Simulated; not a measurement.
Subject: the energy of cell A over Na (bcc) and C (graphite). Reaction: Na (bcc) + 100 C (graphite) → cell A. A negative value means that the right-hand side lies lower. The value is per atom of the right-hand side.

Cell A: a cell of composition NaC100, 2.13 g/cm³, volume and shape relaxed; spin state with PBE: no moments, k-point mesh 3×3×5.
```
CELL_PARAMETERS angstrom
     12.33074     0.00000     0.00000
     -6.16537    10.67836     0.11612
      0.00000     1.50922     7.28042
ATOMIC_POSITIONS crystal
  C  0.99773 0.99546 0.02780
  C  0.06434 0.12880 0.02759
  C  0.99769 0.19543 0.02815
  C  0.06443 0.32899 0.02655
  C  0.99780 0.39560 0.02726
  C  0.06448 0.52897 0.02687
  C  0.99801 0.59591 0.02528
  C  0.06448 0.72893 0.02728
  C  0.99797 0.79586 0.02552
  C  0.06434 0.92873 0.02837
  C  0.19760 0.99523 0.02889
  C  0.26456 0.12927 0.02368
  C  0.19798 0.19612 0.02252
  C  0.26489 0.33048 0.01506
  C  0.19815 0.39663 0.02010
  C  0.26491 0.53015 0.01902
  C  0.19790 0.59591 0.02528
  C  0.26445 0.72893 0.02728
  C  0.19761 0.79523 0.02952
  C  0.26423 0.92847 0.02995
  C  0.39763 0.99523 0.02889
  C  0.46471 0.12927 0.02368
  C  0.39828 0.19655 0.01750
  C  0.46585 0.33169 0.00373
  C  0.39896 0.39891 0.00205
  C  0.46613 0.53328 0.99965
  C  0.39870 0.59814 0.01150
  C  0.46514 0.73046 0.01782
  C  0.39788 0.79586 0.02552
  C  0.46439 0.92873 0.02837
  C  0.59773 0.99546 0.02780
  C  0.66446 0.12880 0.02759
  C  0.59814 0.19612 0.02252
  C  0.66558 0.33048 0.01506
  C  0.59995 0.39891 0.00205
  C  0.66715 0.53328 0.99965
  C  0.60023 0.60046 0.99835
  C  0.66595 0.73191 0.01013
  C  0.59853 0.79721 0.01722
  C  0.66466 0.92932 0.02481
  C  0.79784 0.99568 0.02652
  C  0.86432 0.12863 0.02902
  C  0.79774 0.19543 0.02815
  C  0.86456 0.32899 0.02655
  C  0.79848 0.39663 0.02010
  C  0.86524 0.53015 0.01902
  C  0.79944 0.59814 0.01150
  C  0.86532 0.73046 0.01782
  C  0.79868 0.79721 0.01722
  C  0.86466 0.92932 0.02481
  C  0.96411 0.92817 0.54488
  C  0.03048 0.06104 0.54773
  C  0.96397 0.12797 0.54597
  C  0.03044 0.26099 0.54797
  C  0.96397 0.32793 0.54638
  C  0.03065 0.46130 0.54598
  C  0.96402 0.52791 0.54670
  C  0.03076 0.66147 0.54509
  C  0.96411 0.72810 0.54566
  C  0.03072 0.86144 0.54545
  C  0.16379 0.92758 0.54844
  C  0.22977 0.05969 0.55603
  C  0.16313 0.12644 0.55542
  C  0.22902 0.25876 0.56175
  C  0.16321 0.32675 0.55423
  C  0.22997 0.46027 0.55314
  C  0.16389 0.52791 0.54670
  C  0.23071 0.66147 0.54509
  C  0.16413 0.72827 0.54423
  C  0.23061 0.86122 0.54673
  C  0.36379 0.92758 0.54844
  C  0.42992 0.05969 0.55603
  C  0.36250 0.12499 0.56311
  C  0.42822 0.25644 0.57490
  C  0.36130 0.32362 0.57359
  C  0.42850 0.45799 0.57119
  C  0.36287 0.52642 0.55818
  C  0.43031 0.66078 0.55073
  C  0.36399 0.72810 0.54566
  C  0.43072 0.86144 0.54545
  C  0.56406 0.92817 0.54488
  C  0.63057 0.06104 0.54773
  C  0.56331 0.12644 0.55542
  C  0.62975 0.25876 0.56175
  C  0.56232 0.32362 0.57359
  C  0.62949 0.45799 0.57119
  C  0.56260 0.52521 0.56952
  C  0.63017 0.66035 0.55575
  C  0.56374 0.72763 0.54957
  C  0.63082 0.86167 0.54436
  C  0.76422 0.92843 0.54330
  C  0.83084 0.06167 0.54373
  C  0.76400 0.12797 0.54597
  C  0.83055 0.26099 0.54797
  C  0.76354 0.32675 0.55423
  C  0.83030 0.46027 0.55314
  C  0.76356 0.52642 0.55818
  C  0.83047 0.66078 0.55073
  C  0.76389 0.72763 0.54957
  C  0.83085 0.86167 0.54436
  Na 0.51423 0.42845 0.28662
```

Reference: Na (bcc, Im-3m), 1 atom in the cell, k-point mesh 20×20×20 on the run's own vectors. Conventional cell: a = b = c = 4.083 Å, α = β = γ = 90.00°.

Reference: C (graphite, P6₃/mmc), 4 atoms in the cell, k-point mesh 18×18×6 on the run's own vectors. Conventional cell: a = 2.465 Å, b = 2.465 Å, c = 6.742 Å, α = 90.00°, β = 90.00°, γ = 120.00°.

Computed with an electronic-structure code (plane waves, PAW), the program's default PAW set, cutoff 420 eV, 500 eV for r2SCAN. The structures are at rest with PBE+D3(BJ); other levels are single points on them. Neutral cells; Fermi-Dirac smearing of at most 0.10 eV in the solids, energies taken to zero width. The lattices are those relaxed with PBE+D3(BJ), so at other levels the solids can be strained, which adds to the spread. Larger cells are relaxed from a start prepared with the learned potential CHGNet, on a coarser mesh till forces fall under 0.03 eV/Å, which some starts already meet. A dispersion term (D3(BJ), or D4 for r2SCAN) was computed beside these levels and is taken off wherever the name lacks it. The PAW files were made for PBE and serve at the other functionals too. Space groups of crystals are read within 0.01 Å. Nuclei at rest; no vibrational terms. No structure search was made; lower ones may exist. Values are for these cell sizes. Cell A has symmetry C2/m within 0.02 Å and got no random move, so less symmetric positions, which may lie lower, weren't tried.

Levels: PBE, PBE+D3(BJ), r2SCAN, r2SCAN+D4.

**Question.** At which levels does the right-hand side lie lower?

**Answer.** too close to call: PBE (-5), r2SCAN (0), r2SCAN+D4 (6); uphill: PBE+D3(BJ) (8) (values in meV/atom; within 6 meV/atom of zero counts as too close to call). The levels shown span 13 meV/atom, from PBE (-5) to PBE+D3(BJ) (8).

The program is a first-principles code.
